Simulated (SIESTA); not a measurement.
SIESTA 5.4.2, DFT, PBE, numerical atomic orbitals DZP, PseudoDojo PBE standard norm-conserving (rewritten from UPF to PSML): FeCo (from the phase in space group 221, mp-2090), 2 atoms, started spin-polarised and ended ferromagnetic. Basis and mesh were picked for this test and aren't claimed converged.

```
Quantity                                                            Value
----------------------------------------  -------------------------------
cell                                      2.84, 2.84, 2.84 Å; 90, 90, 90°
task                                                                  scf
k mesh                                                              8×8×8
PAO.BasisSize                                                         DZP
PAO.EnergyShift                                                   0.01 Ry
ElectronicTemperature                                              1000 K
MaxSCFIterations                                                      200
SCF.Mixer.Method                                                    Pulay
SCF.Mixer.Weight                                                      0.1
SCF.Mixer.History                                                       6
SCF.DM.Tolerance                                                   0.0001
Spin                                                            polarized
Diag.ParallelOverK                                                   true
SolutionMethod                                           diagon (default)
Diag.Algorithm                               Divide-and-Conquer (default)
SCF.Mix                                             Hamiltonian (default)
SCF.H.Tolerance                                        0.001 eV (default)
SCF.Mixer.Variant                                        stable (default)
k-points (for each spin) (reference run)                              296
basis orbitals (reference run)                                         38
electrons (reference run)                                              33
real-space mesh (reference run)                                  60×60×60
```

```xyz
2
Lattice="2.8390 0.0000 0.0000 0.0000 2.8390 0.0000 0.0000 0.0000 2.8390" Properties=species:S:1:pos:R:3 pbc="T T T"
Fe     0.0000     0.0000     0.0000
Co     1.4195     1.4195     1.4195
```

The reference run has MeshCutoff = 1000 Ry; it is not itself proven converged. Each setting ran once; only counts and results are compared. Differences in pressure and site moments are given without sign.

Measured:

```json
[
 {"setting": "the reference", "mesh": "60×60×60", "energy against the reference": "—", "difference in pressure": "—", "difference in site moments": "—"},
 {"setting": "MeshCutoff = 600 Ry", "mesh": "48×48×48", "energy against the reference": "−0.17 meV/atom", "difference in pressure": "0.035 GPa", "difference in site moments": "under 0.001 μB"},
 {"setting": "MeshCutoff = 400 Ry", "mesh": "36×36×36", "energy against the reference": "−1.2 meV/atom", "difference in pressure": "0.0082 GPa", "difference in site moments": "under 0.001 μB"},
 {"setting": "MeshCutoff = 300 Ry", "mesh": "30×30×30", "energy against the reference": "−3.6 meV/atom", "difference in pressure": "0.39 GPa", "difference in site moments": "under 0.001 μB"}
]
```

Predict the row for MeshCutoff = 150 Ry.

mesh: 24×24×24; energy against the reference: −12 meV/atom; difference in pressure: 0.063 GPa; difference in site moments: 0.0013 μB. Total energies are compared here; the mesh comes in steps, so neighbouring cutoffs can share one.
